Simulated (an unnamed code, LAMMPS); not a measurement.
Σ29 (001) twist, annealed from start 2, in Si (diamond structure). Cell 20.83 × 20.83 × 28.40 Å, Si575, 575 atoms. Prepared with modified Tersoff potential of Kumagai et al. (Si.tersoff.mod) (LAMMPS): 40 ps at 1250 K, cooling over 40 ps and minimisation with the cell free along the normal, at the potential's lattice parameter; then scaled to the PBE one. 

Basis: localised support functions (accuracy medium) on a full density matrix. k-points: zone centre alone; occupations: Fermi-Dirac, 0.020 eV; spin polarisation not allowed. Spin-orbit coupling is left out.

### Question
What is the computed energy, gap and bonding (unnamed code with PBE, support functions at accuracy medium on the grid of 420 eV)?

### Answer

* **energy over the perfect crystal(s), per atom**: 0.144 eV/atom
* **boundary energy (mean of two; the reference samples k-space alike but not identically)**: 1.53 J/m²
* **electronic character of the cell**: no gap resolved at this smearing
* **coordination (neighbours within 2.821 Å)**: 2.6 % 3-fold, 93.6 % 4-fold, 3.7 % 5-fold, 0.2 % 6-fold
* **Si-Si bonds, mean ± spread**: 2.390 ± 0.058 Å
* **bond angles, mean ± spread**: 108.9° ± 10.4°
* **pressure**: -0.96 GPa
